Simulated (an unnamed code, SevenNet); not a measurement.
For antifluorite Rb2S, the machine-learned potential SevenNet-l3i5 (trained on PBE and PBE+U data) gives:

* **equilibrium lattice constant a**: 7.864 Å
* **bulk modulus B0**: 14.9 GPa

Question: What does r²SCAN in the unnamed code (PAW) give for the same quantities?

Answer: 
- lattice constant a: 7.771 Å (decreases by 1.2 %)
- bulk modulus: 17.6 GPa (rises by 18 %)

Changes are worked out from the printed values.

Unless a cell is named, each level is at its own relaxed cell (SevenNet-l3i5 40.52, r²SCAN 39.10 Å³/atom).

Caveats: the bulk modulus is −V dP/dV from two relaxed cells at ±2 % in volume (r²SCAN). The unnamed code's density-functional and Hartree–Fock values are scalar-relativistic unless marked +SOC, with PAW data made under PBE.

The unnamed code is a first-principles code.
